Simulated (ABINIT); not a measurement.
```yaml
crystal:
  lattice:
    - [1.36315, -2.36104, 0.00000]
    - [1.36315, 2.36104, 0.00000]
    - [0.00000, 0.00000, 4.36805]
  atoms:
    - { symbol: Tc, position: [0.33333, 0.66667, 0.26145] }
    - { symbol: Tc, position: [0.66667, 0.33333, 0.75000] }
```

Level of theory: PBEsol, norm-conserving pseudopotentials (PseudoDojo nc-sr-04 PBEsol standard) (plane waves; ABINIT).

The set-up and first iterations of an ABINIT log for Tc (P-3m1, 2 atoms in the cell):

```
 Symmetries : space group P1 (#  1); Bravais aP (primitive triclinic)

 -outvars: echo values of preprocessed input variables --------
            acell      5.1519602699E+00  5.1519602699E+00  8.2544181987E+00 Bohr
             ecut      4.20000000E+01 Hartree
              ixc     -116133
           kptopt           2
         kptrlatt        6    0    0      0    6    0      0    0    4
          kptrlen      3.09117616E+01
            natom           2
            nband          15
            ngfft          32      32      50
             nkpt          76
            nstep          50
             nsym           1
           ntypat           1
           occopt           7
            rprim      5.0000000000E-01 -8.6602540380E-01  0.0000000000E+00
                       5.0000000000E-01  8.6602540380E-01  0.0000000000E+00
                       0.0000000000E+00  0.0000000000E+00  1.0000000000E+00
          spgroup           1
           tolvrs      1.00000000E-11
           tsmear      3.67493254E-03 Hartree
            typat      1  1
             xred      3.3333333330E-01  6.6666666670E-01  2.6144700000E-01
                       6.6666666670E-01  3.3333333330E-01  7.5000000000E-01
            znucl       43.00000

== DATASET  1 ==================================================================

 Real(R)+Recip(G) space primitive vectors, cartesian coordinates (Bohr,Bohr^-1):
 R(1)=  2.5759801 -4.4617285  0.0000000  G(1)=  0.1941009 -0.1120642  0.0000000
 R(2)=  2.5759801  4.4617285  0.0000000  G(2)=  0.1941009  0.1120642  0.0000000
 R(3)=  0.0000000  0.0000000  8.2544182  G(3)=  0.0000000  0.0000000  0.1211472
 Unit cell volume ucvol=  1.8974140E+02 bohr^3
 Angles (23,13,12)=  9.00000000E+01  9.00000000E+01  1.20000000E+02 degrees

 getcut: wavevector=  0.0000  0.0000  0.0000  ngfft=  32  32  50
         ecut(hartree)=     42.000   => boxcut(ratio)=   2.07632

12 -116133 2 -1 1474                          pspcod,pspxc,lmax,lloc,mmax
     nproj     2     2     2

   9.47546106E+02                                ecore*ucvol(ha*bohr**3)

_setup2: Arith. and geom. avg. npw (full set) are    2466.132    2466.099
--- !BeginCycle
solver: {iscf: 7, nstep: 50, nline: 4, wfoptalg: 0, }
tolerances: {tolvrs: 1.00E-11, }
...

     iter   Etot(hartree)      deltaE(h)  residm     vres2
 ETOT  1  -169.34741510441    -1.693E+02 1.276E-01 4.557E+01
 ETOT  2  -169.59811463164    -2.507E-01 1.990E-02 2.397E+01
 ETOT  3  -169.60319654216    -5.082E-03 7.857E-03 6.895E+01
 ETOT  4  -169.61406383331    -1.087E-02 4.232E-03 2.553E-01
 ETOT  5  -169.61586441609    -1.801E-03 4.172E-03 2.802E-02
```

Task: Will this run converge, and how will it end?

Result: The run ended unconverged after 50 iterations. It gives no final result for the task that was set. The log goes on:

```
   [... 41 lines left out ...]
 ETOT 47  -169.61960410119    -2.016E-06 7.159E-06 8.452E-03
 ETOT 48  -169.61960612226    -2.021E-06 1.121E-05 5.988E-03
 ETOT 49  -169.61960780677    -1.685E-06 7.067E-06 6.139E-03
 ETOT 50  -169.61960898184    -1.175E-06 1.053E-05 1.070E-02

 Cartesian components of stress tensor (hartree/bohr^3)
  sigma(1 1)= -2.10573006E-04  sigma(3 2)=  9.99524797E-06
  sigma(2 2)= -2.04259067E-04  sigma(3 1)=  7.80746635E-07
  sigma(3 3)= -1.99378155E-04  sigma(2 1)= -4.75661220E-07
 scprqt:  WARNING -
  nstep=   50 was not enough SCF cycles to converge;
  potential residual=  1.070E-02 exceeds tolvrs=  1.000E-11

 ----iterations are completed or convergence reached----

 reduced coordinates (array xred) for    2 atoms
       0.333333333300      0.666666666700      0.261447000000
       0.666666666700      0.333333333300      0.750000000000
 cartesian forces (eV/Angstrom) at end:
    1      0.00033055282945     0.00430696564840     0.52688497535159
    2     -0.00033055282945    -0.00430696564840    -0.52688497535159
 frms,max,avg= 3.0420741E-01 5.2688498E-01  -8.757E-05  1.917E-04 -6.196E-04 e/A
 length scales=  5.151960269900  5.151960269900  8.254418198700 bohr
              =  2.726299954392  2.726299954392  4.368049980923 angstroms
 Fermi (or HOMO) energy (hartree) =   0.75555   Average Vxc (hartree)=  -0.53221
 Eigenvalues (hartree) for nkpt=  76  k points:
 prteigrs : prtvol=0 or 1, do not print more k-points.

--- !EnergyTerms
   [... lines left out ...]
internal            : -1.69619608981843E+02
'-kT*entropy'       : -7.66138985433911E-15
total_energy        : -1.69619608981843E+02
total_energy_eV     : -4.61558429018804E+03
band_energy         : -7.99495755240672E+00
...

-Cartesian components of stress tensor (GPa)         [Pressure=  6.0236E+00 GPa]
- sigma(1 1)= -6.19527070E+00  sigma(3 2)=  2.94070298E-01
- sigma(2 2)= -6.00950822E+00  sigma(3 1)=  2.29703552E-02
- sigma(3 3)= -5.86590685E+00  sigma(2 1)= -1.39944339E-02

 Calculation completed.
```

The starting cell has typed, rounded lattice constants, without a prior relaxation at this level. Its lattice was rescaled by up to half a per cent. One atom was moved a little off its site on purpose.

The run was DFT, PBEsol, plane waves, norm-conserving pseudopotentials (PseudoDojo nc-sr-04 PBEsol standard). Main settings of its input:

- pseudos = [Tc.upf]
- ecut = 42 Ha
- occopt = 7
- tsmear = 0.1 eV
- ngkpt = 6 6 4
- nshiftk = 1
- shiftk = 0 0 0
- potentials = PseudoDojo nc-sr-04 PBEsol standard
- nband = 15
- kptopt = 2
- nstep = 50
- tolvrs = 1e-11
